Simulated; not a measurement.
Worked example: relaxation of cell and atoms of SnO (P4/nmm, 4 atoms in the cell).

Computed with PBEsol, default PAW files made with PBE (plane waves).

The change in words: atoms on their sites; basis.ecutwfc: 420 eV → 630 eV; relax: default → cell and atoms. Reference geometry:
```
CELL_PARAMETERS angstrom
      3.78100     0.00000     0.00000
      0.00000     3.78100     0.00000
      0.00000     0.00000     4.81580
ATOMIC_POSITIONS crystal
  Sn 0.50000 0.00000 0.77238
  Sn 0.00000 0.50000 0.23800
  O  0.50000 0.50000 0.00000
  O  0.00000 0.00000 0.00000
```

Reference input (self-consistent single point, DFT, PBEsol, plane waves, default PAW files made with PBE): basis.ecutwfc = 420 eV; kpoints.mp_grid.grid = 7 7 5; hamiltonian.xc = pbesol; hamiltonian.pseudopotentials = {kind: paw} (the program's default PAW files); scf.occupations.method = fermi_dirac; scf.occupations.width = 0.02 eV. This run's input differs from it in these lines:

Input:
```diff
@@ -6,3 +6,3 @@
   atoms:
-    - { symbol: Sn, position: [0.500000, 0.000000, 0.772382] }
+    - { symbol: Sn, position: [0.500000, 0.000000, 0.762000] }
     - { symbol: Sn, position: [0.000000, 0.500000, 0.238000] }
@@ -11,3 +11,3 @@
 basis:
-  ecutwfc: 420.0
+  ecutwfc: 630.0
 kpoints:
@@ -19,2 +19,4 @@
   occupations: { method: fermi_dirac, width: 0.02 }
+relax:
+  cell: {}
 output:
```

Output (repeated stretches shortened):

```
   [... SCF lines of the steps left out ...]
relax step   1: F+E_penalty+E_count = -13021.43159946 eV  Δ(F+E_penalty+E_count) = +0.000e0 eV  max|allowed force component| = 2.948e-1 eV/Å  Δτ_max = 0.0000 Å  P = +1.633 GPa  Ω = 68.846 Å³  (7 SCF iters, dr2 threshold 1.00e-7 eV, accepted)
relax step   2: F+E_penalty+E_count = -13021.43773153 eV  Δ(F+E_penalty+E_count) = -6.132e-3 eV  max|allowed force component| = 1.558e-1 eV/Å  Δτ_max = 0.0333 Å  P = -0.122 GPa  Ω = 68.382 Å³  energy of the carried Pulay correction = +2.696e-5 eV  [...]
relax step   3: F+E_penalty+E_count = -13021.43994051 eV  Δ(F+E_penalty+E_count) = -2.209e-3 eV  max|allowed force component| = 2.202e-2 eV/Å  Δτ_max = 0.0133 Å  P = +0.004 GPa  Ω = 68.898 Å³  energy of the carried Pulay correction = -2.980e-6 eV  [...]
relax step   4: F+E_penalty+E_count = -13021.44002951 eV  Δ(F+E_penalty+E_count) = -8.900e-5 eV  max|allowed force component| = 2.067e-3 eV/Å  Δτ_max = 0.0013 Å  P = -0.007 GPa  Ω = 68.944 Å³  energy of the carried Pulay correction = -5.663e-6 eV  [...]
relax step   5: F+E_penalty+E_count = -13021.44004131 eV  Δ(F+E_penalty+E_count) = -1.180e-5 eV  max|allowed force component| = 2.058e-3 eV/Å  Δτ_max = 0.0000 Å  P = -0.007 GPa  Ω = 68.944 Å³  stress off target by 2.64e-2 GPa  SCF on the basis [...]
basis re-selected at this cell: Δ(F+E_penalty+E_count) = -1.180e-5 eV, ΔP = -0.000 GPa vs the last step
the relaxation is at rest under the 16 symmetry operations that the run kept from its start: a minimum is not shown …
Free energy (F): -13021.440041 eV
Internal energy: -13021.439954 eV  (E = F + TS)
E sigma→0 (E₀):  -13021.439998 eV
Entropy (-TS):   -0.000087 eV (-0.022 meV/atom)
Fermi energy:    10.122589 eV
--- Forces (eV/Å), atoms counted from 1 ---
  atom   1  Sn    -0.00000000     0.00000000    -0.00205795
   [... lines left out ...]
  cell:  # Å, volume = 68.9445 Å³
   [... lines left out ...]
    - [0.0, 0.0, 4.758534016972824]
  atoms:
    - { symbol: Sn, position: [0.4999999999999999, 6.466617957446065e-36, 0.7581260228299141] }
    - { symbol: Sn, position: [-1.1388709087363668e-34, 0.4999999999999999, 0.2418739771700859] }
    - { symbol: O, position: [0.4999999999999999, 0.4999999999999999, -2.999392537668563e-35] }
    - { symbol: O, position: [1.3930587376790544e-34, 6.466617957446067e-36, 9.997975125561878e-36] }
```

The run converged.  The full log also holds: “iter 4 did not close the SCF: its close was put off for the readings that it lacked (scf_convergence_deferred on its scf_iter line)”. The full log also holds: “iter 5 did not close the SCF: its close was put off for the readings that it lacked (scf_convergence_deferred on its scf_iter line)”.

Summary of the result:
```
Property                                                                                     Result
-----------------------------------------------  --------------------------------------------------
Free energy E − TS (on the zero of these files)                                      -13021.4400 eV
Gap on the k-point mesh                                                                     0.16 eV
Pressure                                                                                  -0.01 GPa
Largest force (vector length)                                                            0.002 eV/Å
Final cell                                       a = b = 3.8064 Å, c = 4.7585 Å, α = β = γ = 90.00°
Final volume per atom                                                                      17.24 Å³
Relaxation steps                                                                                  5
```

The starting cell has typed, rounded lattice constants, without a prior relaxation at this level. Its lattice was rescaled by up to half a per cent. The relaxation keeps the symmetry of its start, so its end need not be a minimum. The program's pressure includes its estimate of the finite-basis (Pulay) stress. The 7 × 7 × 5 mesh misses the point M of the zone, where the conduction band of SnO has its minimum, so the gap at this level is smaller than the one on the mesh and may be closed.
